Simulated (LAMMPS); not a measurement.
MD of NiAl (CsCl type) at zero pressure, 1024 atoms, as a liquid; each row is its own run.

Model: classical MD, pair style meam, file MoCoNiVFeAlCr_2nn.meam (LAMMPS).

```
T (K)  D(Al) (cm²/s)
-----  -------------
1330         5.16e-6
1520         1.27e-5
1710         2.41e-5
1900         3.99e-5
2090         4.89e-5
2380         8.32e-5
2660        0.000110
3040        0.000166
```

Q: Fit an Arrhenius law, ln y = a + b / x, to these rows (x is the first column, y the second) and predict the run at x = 2470.

A: Least squares gives a = -6.0442 and b = -8000. The slope times kB gives an activation energy of 0.69 eV. At x = 2470 the fit predicts 9.30e-5 cm²/s. The run itself gave (8.76 ± 0.07) × 10^-5 cm²/s, so the fit is 6.2 % high.

Caution (rows 1330; 1520; 1710; 1900; and, only just, 2090): this liquid lies under the melting point of about 2110 K that MEAM MoCoNiVFeAlCr_2nn.meam gives, so it is undercooled.

Errors of D are the spread over four groups of atoms in one short run; a floor of about 5 %, a picked value, is safer.
